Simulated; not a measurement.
**cubic SrHfO3 (0 0 1) on beta Ga2O3 (1 0 0) (film strained to the substrate, started from cuts of the bulks and a machine-learned relaxation; slabs Ga32O48 and Hf6O16Sr4, which can lie off the formulas)**

A periodic stack without vacuum, cubic SrHfO3 (0 0 1) on beta Ga2O3 (1 0 0) (film strained to the substrate, started from cuts of the bulks and a machine-learned relaxation; slabs Ga32O48 and Hf6O16Sr4, which can lie off the formulas): substrate slab Ga32O48, film Hf6O16Sr4, surface cells [[0, -1], [2, 0]] and [[-1, 1], [-1, -1]], film strained by +0.1 and +5.1 %, outermost planes GaO/GaO and HfO/HfO as cut, which need not be the usual terminations and can put a slab off its formula.

The start was prepared with a machine-learned potential, and the result is one local minimum, with the in-plane cell held and forces under 0.04 eV/Å; the film can end far from its bulk form.

Methods: PBE (plane waves to 420 eV, PAW). Spin–orbit coupling is left out; PBE gaps are too small against experiment. Its k-point mesh 4×4×1, Fermi–Dirac width 0.05 eV.

| Item | Value |
|---|---|
| interface area | 36.3 Å² |
| period | 34.72 Å |
| heights between the nearest atoms of the two slabs at the two interfaces | 1.85 and 1.85 Å |
| Ga–Hf contacts across the interfaces within 1.22 times the sum of covalent radii | 12, mean 3.33 Å |
| Ga–O contacts across the interfaces within 1.22 times the sum of covalent radii | 4, mean 2.01 Å |
| Hf–O contacts across the interfaces within 1.22 times the sum of covalent radii | 4, mean 2.17 Å |
| PBE gap of the stack on the mesh, by band count | 1.83 eV |
| Fermi level over the substrate's valence edge (PBE; the stack is gapped, so this is only a place inside its gap set by the smearing, not a pinned level) | +1.27 eV |
| spin-polarised check at this geometry | falls back to no moment |
| band offsets | not given, since the film is too thin to average or its bulk reference is missing |
| levels of the stack inside the substrate's PBE gap at the listed points (of the film's bands or of the interfaces) | 3 |

```yaml
crystal:
  lattice:
    - [5.87643, -0.00033, 0.20453]
    - [-0.00027, 6.16673, 0.08463]
    - [3.18559, 0.99544, 34.86744]
  atoms:
    - { symbol: Ga, position: [0.05297, 0.97343, 0.29368] }
    - { symbol: Ga, position: [0.05296, 0.47353, 0.29368] }
    - { symbol: Ga, position: [0.46056, 0.27901, 0.05795] }
    - { symbol: Ga, position: [0.49748, 0.77908, 0.05820] }
    - { symbol: Ga, position: [0.55005, 0.21780, 0.31772] }
    - { symbol: Ga, position: [0.55003, 0.71780, 0.31771] }
    - { symbol: Ga, position: [0.99481, 0.03948, 0.03098] }
    - { symbol: Ga, position: [0.00587, 0.53965, 0.03092] }
    - { symbol: O, position: [0.75628, 0.96735, 0.31938] }
    - { symbol: O, position: [0.75628, 0.46737, 0.31938] }
    - { symbol: O, position: [0.74984, 0.28751, 0.02639] }
    - { symbol: O, position: [0.79143, 0.78597, 0.03241] }
    - { symbol: O, position: [0.30333, 0.96648, 0.32295] }
    - { symbol: O, position: [0.30332, 0.46652, 0.32295] }
    - { symbol: O, position: [0.20701, 0.28595, 0.03165] }
    - { symbol: O, position: [0.25706, 0.78716, 0.02618] }
    - { symbol: O, position: [0.45279, 0.02236, 0.08738] }
    - { symbol: O, position: [0.45266, 0.52207, 0.08735] }
    - { symbol: O, position: [0.08369, 0.23063, 0.26375] }
    - { symbol: O, position: [0.08365, 0.73064, 0.26373] }
    - { symbol: Ga, position: [0.93436, 0.26625, 0.11883] }
    - { symbol: Ga, position: [0.93392, 0.76620, 0.11874] }
    - { symbol: Ga, position: [0.59912, 0.98854, 0.23121] }
    - { symbol: Ga, position: [0.59908, 0.48848, 0.23120] }
    - { symbol: Ga, position: [0.43186, 0.00960, 0.14396] }
    - { symbol: Ga, position: [0.43168, 0.50915, 0.14396] }
    - { symbol: Ga, position: [0.10125, 0.24423, 0.20706] }
    - { symbol: Ga, position: [0.10111, 0.74425, 0.20699] }
    - { symbol: O, position: [0.63876, 0.25918, 0.14546] }
    - { symbol: O, position: [0.63779, 0.75900, 0.14521] }
    - { symbol: O, position: [0.89571, 0.99472, 0.20556] }
    - { symbol: O, position: [0.89569, 0.49454, 0.20556] }
    - { symbol: O, position: [0.18417, 0.25839, 0.14854] }
    - { symbol: O, position: [0.18315, 0.75850, 0.14855] }
    - { symbol: O, position: [0.34865, 0.99553, 0.20198] }
    - { symbol: O, position: [0.34855, 0.49557, 0.20198] }
    - { symbol: O, position: [0.56821, 0.23138, 0.26111] }
    - { symbol: O, position: [0.56828, 0.73136, 0.26110] }
    - { symbol: O, position: [0.96018, 0.02359, 0.08878] }
    - { symbol: O, position: [0.96135, 0.52323, 0.08875] }
    - { symbol: Ga, position: [0.27485, 0.89160, 0.64092] }
    - { symbol: Ga, position: [0.31128, 0.39170, 0.64112] }
    - { symbol: Ga, position: [0.71919, 0.19681, 0.40540] }
    - { symbol: Ga, position: [0.71917, 0.69691, 0.40540] }
    - { symbol: Ga, position: [0.76730, 0.13196, 0.66818] }
    - { symbol: Ga, position: [0.77584, 0.63226, 0.66811] }
    - { symbol: Ga, position: [0.22215, 0.95251, 0.38137] }
    - { symbol: Ga, position: [0.22213, 0.45252, 0.38136] }
    - { symbol: O, position: [0.98080, 0.88483, 0.66669] }
    - { symbol: O, position: [0.02183, 0.38344, 0.67263] }
    - { symbol: O, position: [0.01590, 0.20295, 0.37972] }
    - { symbol: O, position: [0.01589, 0.70296, 0.37972] }
    - { symbol: O, position: [0.51548, 0.88388, 0.67289] }
    - { symbol: O, position: [0.56479, 0.38497, 0.66742] }
    - { symbol: O, position: [0.46882, 0.20380, 0.37614] }
    - { symbol: O, position: [0.46881, 0.70383, 0.37615] }
    - { symbol: O, position: [0.68848, 0.93971, 0.43536] }
    - { symbol: O, position: [0.68846, 0.43972, 0.43534] }
    - { symbol: O, position: [0.31932, 0.14859, 0.61173] }
    - { symbol: O, position: [0.31939, 0.64845, 0.61170] }
    - { symbol: Ga, position: [0.17301, 0.18189, 0.46788] }
    - { symbol: Ga, position: [0.17300, 0.68183, 0.46788] }
    - { symbol: Ga, position: [0.83823, 0.90479, 0.58033] }
    - { symbol: Ga, position: [0.83773, 0.40470, 0.58025] }
    - { symbol: Ga, position: [0.67103, 0.92620, 0.49208] }
    - { symbol: Ga, position: [0.67089, 0.42622, 0.49201] }
    - { symbol: Ga, position: [0.34041, 0.16149, 0.55513] }
    - { symbol: Ga, position: [0.34025, 0.66104, 0.55512] }
    - { symbol: O, position: [0.87643, 0.17589, 0.49354] }
    - { symbol: O, position: [0.87643, 0.67572, 0.49354] }
    - { symbol: O, position: [0.13435, 0.91167, 0.55387] }
    - { symbol: O, position: [0.13336, 0.41151, 0.55364] }
    - { symbol: O, position: [0.42356, 0.17491, 0.49711] }
    - { symbol: O, position: [0.42348, 0.67497, 0.49711] }
    - { symbol: O, position: [0.58895, 0.91221, 0.55054] }
    - { symbol: O, position: [0.58793, 0.41225, 0.55055] }
    - { symbol: O, position: [0.81073, 0.14773, 0.61035] }
    - { symbol: O, position: [0.81187, 0.64739, 0.61030] }
    - { symbol: O, position: [0.20386, 0.93900, 0.43799] }
    - { symbol: O, position: [0.20392, 0.43899, 0.43798] }
    - { symbol: Hf, position: [0.46001, 0.85456, 0.73529] }
    - { symbol: Hf, position: [0.98370, 0.35477, 0.73520] }
    - { symbol: O, position: [0.73203, 0.62078, 0.72605] }
    - { symbol: O, position: [0.21069, 0.10496, 0.74457] }
    - { symbol: O, position: [0.22009, 0.60495, 0.74453] }
    - { symbol: O, position: [0.72731, 0.12019, 0.72609] }
    - { symbol: Sr, position: [0.42764, 0.32941, 0.78994] }
    - { symbol: Sr, position: [0.93430, 0.83025, 0.78979] }
    - { symbol: Hf, position: [0.38577, 0.83761, 0.84956] }
    - { symbol: Hf, position: [0.88586, 0.33772, 0.84956] }
    - { symbol: O, position: [0.64893, 0.60333, 0.85844] }
    - { symbol: O, position: [0.12319, 0.06909, 0.84065] }
    - { symbol: O, position: [0.16213, 0.56923, 0.84065] }
    - { symbol: O, position: [0.60942, 0.10374, 0.85849] }
    - { symbol: O, position: [0.50795, 0.86173, 0.79130] }
    - { symbol: O, position: [0.85226, 0.36123, 0.79126] }
    - { symbol: Sr, position: [0.34425, 0.34683, 0.90921] }
    - { symbol: Sr, position: [0.83791, 0.84679, 0.90921] }
    - { symbol: Hf, position: [0.31197, 0.81968, 0.96381] }
    - { symbol: Hf, position: [0.78804, 0.31969, 0.96388] }
    - { symbol: O, position: [0.56220, 0.56851, 0.95447] }
    - { symbol: O, position: [0.03975, 0.05045, 0.97304] }
    - { symbol: O, position: [0.04525, 0.55126, 0.97301] }
    - { symbol: O, position: [0.55125, 0.06875, 0.95450] }
    - { symbol: O, position: [0.26409, 0.80906, 0.90781] }
    - { symbol: O, position: [0.91976, 0.30922, 0.90785] }
```
